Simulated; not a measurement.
Starting geometry of a relaxation of a model of amorphous hafnia (Hf18O35), as a machine-learned potential (CHGNet) left it. It is a model cell: composition and starting density were chosen by hand, and all elements were melted together. Formal charges leave 2 electrons over.

```xyz
53
Lattice="8.7125 0.0000 0.0000 0.0000 8.7125 0.0000 0.0000 0.0000 8.7125" Properties=species:S:1:pos:R:3 pbc="T T T"
Hf     7.1294     6.2750     4.0858
Hf     7.0433     6.1996     0.6967
Hf     3.5201     4.8426     0.2039
Hf     4.5144     7.8122     2.4280
Hf     8.5708     3.1207     8.4115
Hf     2.4400     2.5979     6.7207
Hf     0.2819     3.2909     4.3670
Hf     8.0313     0.4355     6.2421
Hf     6.0770     4.4095     6.6278
Hf     3.4120     5.2013     4.8810
Hf     4.4755     8.1962     5.6277
Hf     2.3267     0.0462     8.6980
Hf     0.9218     6.2023     6.9254
Hf     8.2774     0.6713     2.3549
Hf     1.3728     6.3130     2.1586
Hf     2.9413     2.1004     2.8679
Hf     5.9179     3.6413     2.5197
Hf     5.7739     1.2778     0.2098
O      8.1154     1.1577     4.3743
O      3.1842     6.8800     0.7107
O      1.7778     4.3887     7.8965
O      5.7945     5.7752     2.3994
O      4.1981     3.5740     3.6570
O      0.2451     2.4141     6.4502
O      3.1051     6.5868     3.4279
O      5.3373     5.9930     5.4108
O      1.7053     1.9971     8.5854
O      5.4682     5.5285     8.2538
O      5.8435     7.9399     3.9925
O      1.4386     8.5399     1.8370
O      0.1594     5.1754     3.3694
O      4.0123     3.9188     6.6137
O      0.3799     6.3958     0.3068
O      0.8608     2.3468     2.5983
O      2.9766     6.8010     6.2163
O      2.1399     2.3430     4.7480
O      2.4050     4.5657     1.8145
O      7.9105     1.2019     0.3121
O      3.5457     0.8486     7.0355
O      4.6691     3.2287     0.9239
O      0.9218     8.3189     7.2719
O      1.5231     4.7055     5.4378
O      6.3954     1.7029     2.2280
O      6.5503     2.6904     7.5703
O      7.4668     4.1652     1.1446
O      6.9228     4.0584     4.5746
O      3.8878     0.7993     1.3065
O      3.7268     0.4756     3.8939
O      6.1203     0.0874     6.7838
O      8.0059     7.3195     2.4817
O      8.2550     7.1159     5.5736
O      5.9668     8.0068     0.8796
O      7.9401     4.9558     7.2772
```

These are PBE, scalar-relativistic without spin-orbit coupling (plane waves to 420 eV, PAW) values and carry that method's errors. Sampling: one k-point at (1/4, 1/4, 1/4); Fermi-Dirac width 0.02 eV; no spin polarisation. The cell may change its shape at fixed volume.

Cut-offs for bonds: Hf-Hf 3.34 Å, Hf-O 2.66 Å, O-O 1.58 Å. Two cations that share two anions don't count as bonded, nor two that share one unless they lie closer than Hf-Hf 3.25 Å.

Task: What does the relaxation do?

Result: The energy falls by 25 meV/atom in 33 steps, and the largest force component goes from 0.79 to 0.028 eV/Å. The calculation finished and met its thresholds. Stress components of up to 0.7 GPa stay. Mean coordination at one set of cut-offs (metal atoms count anions alone where O, N, F or Cl are present): Hf 6.39 to 6.44, O 3.29 to 3.31. A later run seeded with moments lost them.

Task: Which 12 atoms move most, and how (Å, apart from the cell's own change and a common shift)?

Result: 
```
atom     dx     dy     dz
----  -----  -----  -----
O36    0.35   0.60  -0.05
O50    0.34   0.21   0.55
Hf17   0.54   0.03   0.26
O42   -0.26   0.38  -0.23
O31   -0.32  -0.20  -0.33
O34    0.38  -0.20   0.17
Hf16   0.34   0.24  -0.14
O23    0.34   0.12  -0.02
O45   -0.16  -0.18  -0.17
Hf14   0.13   0.21   0.15
O46    0.13   0.07   0.24
O44    0.08  -0.20  -0.16
```
